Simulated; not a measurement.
Consider a 40-atom cell of (Ba,Bi)(Ti,Al)O3 started in the tetragonal polar perovskite structure, site fractions Ba 0.500, Bi 0.500, Ti 0.500, Al 0.500, short-range order 0.00 among the nearest mixed sites of the first mixed sublattice (0 is random, a negative value favours unlike neighbours), space group P1 at the end. Its start:

```xyz
40
Lattice="0.0237 0.0313 8.5093 3.9176 7.7761 0.0395 -7.7872 -0.0024 4.2331" Properties=species:S:1:pos:R:3 pbc="T T T"
Al    -1.8422     1.8905     6.4597
Al    -2.0647     2.0178     2.6235
Ti    -1.8343     5.8500     6.6463
Al    -1.9572     5.9365    11.0496
Ti    -5.7454     2.0144     6.5006
Al    -5.8062     1.8951    11.0900
Ti     2.1252     5.8917     6.8024
Ti     1.9549     5.8615     2.3917
Ba    -3.9111    -0.0376     4.4284
Ba    -3.8971     0.1127     8.7591
Bi    -3.4744     4.0116     4.7374
Ba    -3.8189     3.8327     8.7882
Bi    -0.1941     0.4361     0.4711
Ba     0.0750     0.0189     4.4941
Bi     0.2391     3.7820     5.0361
Bi    -0.1686     3.9818     9.2948
O     -3.8656     2.0341     6.4119
O     -3.8905     1.9777    10.8789
O     -3.8803     5.6454     6.4129
O     -3.8092     5.7982    10.7383
O     -0.1735     1.9591     2.1123
O      0.0979     1.9942     6.3254
O      0.0557     5.7551     6.4065
O     -0.0630     5.7988     2.1625
O     -1.9465    -0.0094     6.3759
O     -1.9062     0.0648     2.2500
O     -1.9103     3.8310     6.3462
O     -1.8799     3.9212    10.7040
O     -5.8849    -0.0180     6.4577
O     -5.8120     0.0183    10.7704
O      1.9276     3.8359     6.4593
O      1.8239     3.9080     1.9825
O     -1.7349     1.9130     8.3435
O     -1.9453     2.0761     4.4426
O     -1.8434     5.7546     8.4680
O     -1.9727     5.6574     4.3614
O     -5.9206     2.0967     8.3253
O     -6.1318     1.8225     4.3897
O      2.0202     5.9580     8.5939
O      1.9683     5.7351     4.1964
```

Levels used, each named beside its values: PBE (plane waves to 420 eV, PAW); PBE with spin-orbit coupling (plane waves to 420 eV, PAW). Geometries and values that name no level are of the first. Values not marked SOC have no spin–orbit coupling; the runs are not spin-polarised. Its k-point mesh 3×3×3, Fermi–Dirac width 0.01 eV.

Q: Predict the alloy's volume, bond lengths and gap.

A: 
| Property | Value |
|---|---|
| volume per atom | 12.99 Å³ |
| Ba–O bonds (within 1.22 times the sum of covalent radii) | 2.901 Å on average, from 2.653 to 3.396 (48) |
| O–Ti bonds (within 1.22 times the sum of covalent radii) | 2.037 Å on average, from 1.776 to 2.742 (24) |
| Al–O bonds (within 1.22 times the sum of covalent radii) | 1.933 Å on average, from 1.818 to 2.178 (21) |
| Al–Ba bonds (within 1.22 times the sum of covalent radii) | 3.487 Å on average, from 3.274 to 3.638 (16) |
| check of the structure type | not passed: over a tenth of the atoms count other neighbours than the ideal type within 1.2 times their shortest bond (scaled by covalent radii), so no mixing enthalpy is given |
| PBE gap over the mesh and listed points off it | 2.53 eV |
| PBE+SOC gap over the mesh and listed points off it | 2.49 eV |
